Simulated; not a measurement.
Consider the following.

```xyz
2
Lattice="-0.0228 2.9231 2.9231 2.9231 -0.0228 2.9231 2.9231 2.9231 -0.0228" Properties=species:S:1:pos:R:3 pbc="T T T"
In    -0.0040    -0.0040    -0.0040
P      1.4599     1.4599     1.4599
```

The numbers are results of PBEsol with spin-orbit coupling, rigid bands (plane waves, PAW), not measurements. Condition of this run: uniaxial stress along [111] of 1 GPa (compression positive) (the target of the relaxation). Cell: cell and atoms relaxed with PBEsol, then loaded as said.

Task: What conductivity effective mass do dilute electrons have at 300 K?

Result: 0.058 mₑ.

Task: What conductivity effective mass do dilute holes have at 300 K, taken from the conductivity averaged over directions?

Result: 0.42 mₑ. Under this stress the hole mass depends strongly on direction: it is lighter along [111] than across it.

Task: And the band gap?

Result: 0.53 eV at this level; semilocal functionals usually fall short of the measured gap.

Rigid bands, one relaxation time for all states, no polarons.
